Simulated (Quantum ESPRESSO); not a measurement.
A working Quantum ESPRESSO input for PbTiO₃ (Pm-3m, 5 atoms in the cell) (DFT, PBE, plane waves, SSSP 1.1.2 efficiency (PBE) pseudopotentials):

```fortran
&control
  calculation = 'scf',
  outdir = './out',
  pseudo_dir = './',
  tprnfor = .true.,
  tstress = .true.,
/
&system
  ibrav = 1,
  celldm(1) = 7.4684527575,
  nat = 5,
  ntyp = 3,
  ecutwfc = 55,
  ecutrho = 440,
  occupations = 'smearing',
  smearing = 'fd',
  degauss = 0.000734986,
/
&electrons
  conv_thr = 1.0e-11,
  mixing_beta = 0.3,
/
ATOMIC_SPECIES
Ti    47.8670  ti_pbe_v1.4.uspp.F.UPF
Pb   207.2000  Pb.pbe-dn-kjpaw_psl.0.2.2.UPF
O     15.9990  O.pbe-n-kjpaw_psl.0.1.UPF
ATOMIC_POSITIONS angstrom
Ti    1.9760675000    1.9760675000    1.9760675000
Pb    0.0000000000    0.0000000000    0.0000000000
O     1.9760675000    0.0000000000    1.9760675000
O     0.0000000000    1.9760675000    1.9760675000
O     1.9760675000    1.9760675000    0.0000000000
K_POINTS automatic
8 8 8  0 0 0
```

The run converged in 28 iterations: free energy E − TS -15173.2226 eV; top of the valence band (on the code's own zero) 10.83 eV; gap on the k-point mesh 1.65 eV; pressure 1.76 GPa. Each of these slips is then made, one at a time:

(1)
```diff
-  conv_thr = 1.0e-11,
+  conv_thr = 1.0d-1,
```

(2)
```diff
-  ecutwfc = 55,
-  ecutrho = 440,
+  ecutwfc = 28,
+  ecutrho = 224,
```

Task: Predict the outcome of each change.

Result: 
(1) A convergence threshold that is too loose. The run converged in 3 iterations without an error; against the sound input the free energy goes up by 87.2 meV/atom, the pressure goes from 1.76 to -9.66 GPa and the gap on the mesh goes from 1.649 to 1.703 eV.

(2) An energy in the wrong unit. The run converged in 17 iterations without an error; against the sound input the free energy goes up by 875 meV/atom, the pressure goes from 1.76 to -48.24 GPa and the gap on the mesh goes from 1.649 to 1.623 eV.

The starting cell has typed, rounded lattice constants, without a prior relaxation at this level. Its lattice was rescaled by a random factor within 2.5 % of one. Spin-orbit coupling is off.

Left out of this page: 3 runs of the series outside the window shown, repeating another row's setting, or not comparable.
